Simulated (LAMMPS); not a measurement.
An MD run on a wire of HgSe (zinc blende), 30 Å across along [111] of the conventional cell, 2286 atoms, pulled at 1e+09 /s and 300 K to an engineering strain of 0.35.

Method: classical MD, pair style sw, file CdTeZnSeHgS0.sw; code LAMMPS.

| engineering strain | engineering stress (GPa) |
|---|---|
| 0.002200 | 0.040 |
| 0.005700 | 0.363 |
| 0.009200 | 0.403 |
| 0.01270 | 0.610 |
| 0.01620 | 0.778 |
| 0.01970 | 0.914 |
| 0.02320 | 1.10 |
| 0.02670 | 1.27 |
| 0.03020 | 1.44 |
| 0.03370 | 1.59 |
| 0.03720 | 1.71 |
| 0.04070 | 1.90 |
| 0.04420 | 2.07 |
| 0.04770 | 2.20 |
| 0.05120 | 2.36 |
| 0.05480 | 2.46 |
| 0.05830 | 2.66 |
| 0.06180 | 2.75 |
| 0.06530 | 2.87 |
| 0.06880 | 3.01 |
| 0.07230 | 3.10 |
| 0.07580 | 3.23 |
| 0.07930 | 3.29 |
| 0.08280 | 3.38 |
| 0.08630 | 3.48 |
| 0.08980 | 3.54 |
| 0.09330 | 3.62 |
| 0.09680 | 3.69 |
| 0.1003 | 3.77 |
| 0.1038 | 3.88 |
| 0.1073 | 3.94 |
| 0.1108 | 3.91 |
| 0.1143 | 4.01 |
| 0.1178 | 4.06 |
| 0.1213 | 4.06 |
| 0.1248 | 3.94 |
| 0.1283 | 3.25 |
| 0.1318 | 1.54 |
| 0.1353 | 0.688 |
| 0.1388 | 0.577 |
| 0.1424 | 0.548 |
| 0.1459 | 0.564 |
| 0.1494 | 0.682 |
| 0.1529 | 0.636 |
| 0.1564 | 0.649 |
| 0.1599 | 0.708 |
| 0.1634 | 0.706 |
| 0.1669 | 0.635 |
| 0.1704 | 0.717 |
| 0.1739 | 0.779 |
| 0.1774 | 0.775 |
| 0.1809 | 0.803 |
| 0.1844 | 0.828 |
| 0.1879 | 0.879 |
| 0.1914 | 0.940 |
| 0.1949 | 0.882 |
| 0.1984 | 0.848 |
| 0.2019 | 0.599 |
| 0.2054 | 0.476 |
| 0.2089 | 0.645 |
| 0.2124 | 0.604 |
| 0.2159 | 0.495 |
| 0.2194 | 0.530 |
| 0.2229 | 0.440 |
| 0.2264 | 0.422 |
| 0.2300 | 0.410 |
| 0.2335 | 0.479 |
| 0.2370 | 0.400 |
| 0.2405 | 0.341 |
| 0.2440 | 0.357 |
| 0.2475 | 0.452 |
| 0.2510 | 0.496 |
| 0.2545 | 0.496 |
| 0.2580 | 0.454 |
| 0.2615 | 0.201 |
| 0.2650 | 0.295 |
| 0.2685 | 0.275 |
| 0.2720 | 0.419 |
| 0.2755 | 0.297 |
| 0.2790 | 0.396 |
| 0.2825 | 0.307 |
| 0.2860 | 0.263 |
| 0.2895 | 0.321 |
| 0.2930 | 0.314 |
| 0.2965 | 0.380 |
| 0.3000 | 0.375 |
| 0.3035 | 0.308 |
| 0.3070 | 0.258 |
| 0.3105 | 0.357 |
| 0.3140 | 0.049 |
| 0.3176 | 0.132 |
| 0.3211 | 0.136 |
| 0.3246 | 0.163 |
| 0.3281 | 0.184 |
| 0.3316 | 0.048 |
| 0.3351 | 0.177 |
| 0.3386 | 0.079 |
| 0.3421 | 0.208 |
| 0.3456 | 0.084 |
| 0.3491 | 0.100 |

### Question
Read off the Young's modulus (slope to 2 % strain), the mean stress over the last third.

### Answer
Young's modulus (slope to 2 % strain): 48 GPa; mean stress over the last third: 0.28 GPa.
